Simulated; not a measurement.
**RbBr: energy against strain**

RbBr (rock salt, Fm-3m, 43.201 Å³/atom at rest, cube axes along x, y and z) under a strain ε along a cube axis (axis z), the other axes held. PBE in a plane-wave DFT program (PAW, default set), 420 eV, 8×8×8 Γ-centred mesh, Fermi-Dirac smearing 0.05 eV; ions are relaxed within the symmetry of each cell.

Here s stands for strain and y for E less E0.

```csv
strain (%),E less E0 (meV/atom)
-1.50,0.88
-1.00,0.38
-0.50,0.09
0.00,0.00
0.50,0.09
1.00,0.34
1.50,0.76
3.00,?
```

Question: Using a parabola, estimate the missing y at s = 3.00 from the other rows, showing the fit.

Answer: Least squares gives y = -0.002 - 0.0314·s + 0.3648·s². Residuals (row less fit): 0.014, -0.014, -0.015, 0.002, 0.016, 0.009, -0.012; standard error 0.017 (degrees of freedom: 4). Twice the quadratic coefficient over the volume, 2 × 0.3648 meV × 10⁴ × 0.1602 / 43.201 Å³, is the elastic constant C11 = 27 ± 0.5 GPa. At the withheld row, y = -0.002 - 0.0314 × 3.0 + 0.3648 × 3.0² = 3.187 meV/atom. The calculation gives 2.82 meV/atom, 0.367 meV/atom below the prediction (13.0 % of the range of y in the table). The row lies outside the fitted rows, so this is an extrapolation. From the scatter of the fitted rows alone, a prediction at this place has a standard error of 0.064 meV/atom, so the miss is 5.7 times that.

One order more, fitted to all 13 runs of the series, follows each within 0.01, so the miss is the next term of a smooth law. Rows are the converged runs of the series near zero and its far end; series whose fitted rows scatter by over a few per cent of the range, as at a crossing or softening among them, aren't shown in this form. Most that stay on the fit to the last digits aren't either.
